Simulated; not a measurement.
Consider AlCr2C (space group P6_3/mmc, No. 194; non-magnetic).

```yaml
crystal:
  lattice:
    - [2.84033, 0.00000, 0.00000]
    - [-1.42017, 2.45980, 0.00000]
    - [0.00000, 0.00000, 12.70477]
  atoms:
    - { symbol: Al, position: [0.33333, 0.66667, 0.75000] }
    - { symbol: Al, position: [0.66667, 0.33333, 0.25000] }
    - { symbol: Cr, position: [0.33333, 0.66667, 0.08428] }
    - { symbol: Cr, position: [0.66667, 0.33333, 0.58428] }
    - { symbol: Cr, position: [0.66667, 0.33333, 0.91572] }
    - { symbol: Cr, position: [0.33333, 0.66667, 0.41572] }
    - { symbol: C, position: [0.00000, 0.00000, 0.00000] }
    - { symbol: C, position: [0.00000, 0.00000, 0.50000] }
```

Cartesian axes are those of the cell as printed.

All numbers come from PBE, PAW, 420 eV (without spin-orbit coupling).

Before the change:

The shortest interatomic distance comes out as 1.959 Å and the pressure is 0.0 GPa.

Modification: tensor shear ε_xy = +0.95 % (engineering shear γ = 0.0190), atoms relaxed at fixed cell.

Problem. What does the calculation give for the energy relative to the base after the change?

Solution. The energy increases by 1.8 meV/atom.

Problem. What happens to the largest internal atomic displacement?

Solution. The largest internal atomic displacement amounts to 0.013 Å.

Problem. Predict the new shortest interatomic distance.

Solution. The shortest interatomic distance falls by 0.0094 Å (1.959 Å → 1.949 Å).

Problem. Predict the new pressure.

Solution. The pressure (mean of the normal stresses, compression positive) is nearly the same (0.0 GPa against 0.1 GPa).

Without a gap, meshes like the base's 19×19×4 leave anisotropic stresses uncertain by several tenths of a GPa, and small strain energies with them. The cells carry an imposed strain or load. No phonon test of stability was made. Seeded moments were not kept for the base. All final runs are without spin polarisation.
